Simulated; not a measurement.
**Response to strain in PbTiO3**

The parent structure is PbTiO₃ (space group P4mm, No. 99; a = 3.838 Å, c = 4.785 Å).

Strains are applied to the cell and any free atomic positions relax.

Computed with plane-wave PAW DFT at the PBE level (unnamed code 420 eV), no spin-orbit coupling, earlier PAW set.

Notes on the quantities. energy relative to the base: free energy F.

| isotropic strain (%) | energy relative to the base (meV/atom) |
|---|---|
| -5.06 | 106.6 |
| 0 | 0.0 |
| 2.31 | ? |
| 5.26 | 67.2 |
| 5.83 | 80.4 |

Fit ΔE = Aε² + Bε³ (ε in %) to the rows shown and predict the withheld row.

Least squares on the printed values gives A = 3.32 and B = -0.17 meV/atom (largest residual 0.5 meV/atom); this predicts 15.7 meV/atom, and the run gives 15.0 meV/atom, 0.7 lower.

Whether these cells are dynamically stable was not tested. All final runs are without spin polarisation.
